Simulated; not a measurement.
Start of a relaxation of (SrTiO3)1/(KTaO3)6 cubic perovskite (001) superlattice on SrTiO3 (untilted, as the cell's symmetry holds it, where a distortion can lie lower):

```xyz
35
Lattice="3.9365 0.0000 0.0000 0.0000 3.9365 0.0000 0.0000 0.0000 28.4725" Properties=species:S:1:pos:R:3 pbc="T T T"
Sr     0.0000     0.0000     0.0000
O      1.9682     1.9682     0.0000
Ti     1.9682     1.9682     1.9682
O      1.9682     0.0000     1.9682
O      0.0000     1.9682     1.9682
K      0.0000     0.0000     3.9747
O      1.9682     1.9682     3.9747
Ta     1.9682     1.9682     6.0194
O      1.9682     0.0000     6.0194
O      0.0000     1.9682     6.0194
K      0.0000     0.0000     8.0640
O      1.9682     1.9682     8.0640
Ta     1.9682     1.9682    10.1087
O      1.9682     0.0000    10.1087
O      0.0000     1.9682    10.1087
K      0.0000     0.0000    12.1534
O      1.9682     1.9682    12.1534
Ta     1.9682     1.9682    14.1980
O      1.9682     0.0000    14.1980
O      0.0000     1.9682    14.1980
K      0.0000     0.0000    16.2427
O      1.9682     1.9682    16.2427
Ta     1.9682     1.9682    18.2874
O      1.9682     0.0000    18.2874
O      0.0000     1.9682    18.2874
K      0.0000     0.0000    20.3320
O      1.9682     1.9682    20.3320
Ta     1.9682     1.9682    22.3767
O      1.9682     0.0000    22.3767
O      0.0000     1.9682    22.3767
K      0.0000     0.0000    24.4214
O      1.9682     1.9682    24.4214
Ta     1.9682     1.9682    26.4660
O      1.9682     0.0000    26.4660
O      0.0000     1.9682    26.4660
```

Method: PBE (plane waves to 420 eV, PAW). Spin–orbit coupling is left out; the runs are not spin-polarised. Its k-point mesh 9×9×2, Fermi–Dirac width 0.05 eV.

Held fixed: cell quantities a, b, angles; free forces relaxed under 0.02 eV/Å.

What does it relax into, and how much energy is released?

The energy falls by 0.988 eV, and the end has space group P4mm, which the start had and the run cannot lower.

```xyz
35
Lattice="3.9365 0.0000 0.0000 0.0000 3.9365 0.0000 0.0000 0.0000 29.0319" Properties=species:S:1:pos:R:3 pbc="T T T"
Sr     0.0000     0.0000     0.1390
O      1.9682     1.9682     0.0050
Ti     1.9682     1.9682     1.9399
O      1.9682     0.0000     1.9262
O      0.0000     1.9682     1.9262
K      0.0000     0.0000     3.9165
O      1.9682     1.9682     4.0978
Ta     1.9682     1.9682     5.9712
O      1.9682     0.0000     6.1698
O      0.0000     1.9682     6.1698
K      0.0000     0.0000     8.1275
O      1.9682     1.9682     8.2814
Ta     1.9682     1.9682    10.1537
O      1.9682     0.0000    10.3530
O      0.0000     1.9682    10.3530
K      0.0000     0.0000    12.3127
O      1.9682     1.9682    12.4657
Ta     1.9682     1.9682    14.3379
O      1.9682     0.0000    14.5372
O      0.0000     1.9682    14.5372
K      0.0000     0.0000    16.4970
O      1.9682     1.9682    16.6500
Ta     1.9682     1.9682    18.5223
O      1.9682     0.0000    18.7214
O      0.0000     1.9682    18.7214
K      0.0000     0.0000    20.6795
O      1.9682     1.9682    20.8345
Ta     1.9682     1.9682    22.7080
O      1.9682     0.0000    22.9053
O      0.0000     1.9682    22.9053
K      0.0000     0.0000    24.8445
O      1.9682     1.9682    25.0176
Ta     1.9682     1.9682    26.9094
O      1.9682     0.0000    27.1103
O      0.0000     1.9682    27.1103
```
